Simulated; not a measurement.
**BaS: response to strain**

Consider BaS in the rock salt structure (space group Fm-3m, No. 225; a = 6.4288 Å). Axes: x, y, z lie along the cube axes.

Strains are applied to the cell and any free atomic positions relax; under biaxial strain the out-of-plane vector relaxes too.

The values are results of Kohn–Sham DFT with the PBE functional, run with PAW and 420 eV plane waves, spin-orbit coupling left out, not measurements.

Notes on the quantities. energy relative to the base: free energy F.

| change | band gap | energy relative to the base | shortest interatomic distance | ratio −ε⊥/ε∥ | smallest direct gap |
|---|---|---|---|---|---|
| base | 2.23 eV | 0 meV/atom | 3.214 Å | – | 2.35 eV |
| biaxial strain −3.00 %, plane normal [001], relaxed out of plane | 2.11 eV | +21 meV/atom | 3.118 Å | 0.41 | 2.18 eV |
| biaxial strain −2.50 %, plane normal [001], relaxed out of plane | 2.13 eV | +14 meV/atom | 3.134 Å | 0.41 | 2.21 eV |
| biaxial strain −2.00 %, plane normal [001], relaxed out of plane | 2.15 eV | +9.0 meV/atom | 3.150 Å | 0.40 | 2.24 eV |
| biaxial strain −1.00 %, plane normal [001], relaxed out of plane | 2.19 eV | +2.1 meV/atom | 3.182 Å | 0.39 | 2.30 eV |
| biaxial strain −0.50 %, plane normal [001], relaxed out of plane | 2.21 eV | +0.5 meV/atom | 3.198 Å | – | 2.32 eV |
| biaxial strain +0.50 %, plane normal [001], relaxed out of plane | 2.23 eV | +0.5 meV/atom | 3.208 Å | – | 2.35 eV |
| biaxial strain +2.00 %, plane normal [001], relaxed out of plane | 2.21 eV | +7.7 meV/atom | 3.190 Å | 0.39 | 2.35 eV |
| biaxial strain +2.50 %, plane normal [001], relaxed out of plane | 2.21 eV | ___ | ___ | 0.38 | 2.36 eV |
| biaxial strain +3.00 %, plane normal [001], relaxed out of plane | 2.20 eV | +17 meV/atom | 3.178 Å | 0.38 | 2.36 eV |

### Question
Some entries are withheld; estimate them.

### Answer

- biaxial strain +2.50 %, plane normal [001], relaxed out of plane, energy relative to the base: +12 meV/atom
- biaxial strain +2.50 %, plane normal [001], relaxed out of plane, shortest interatomic distance: 3.184 Å

No phonon test of stability was made.
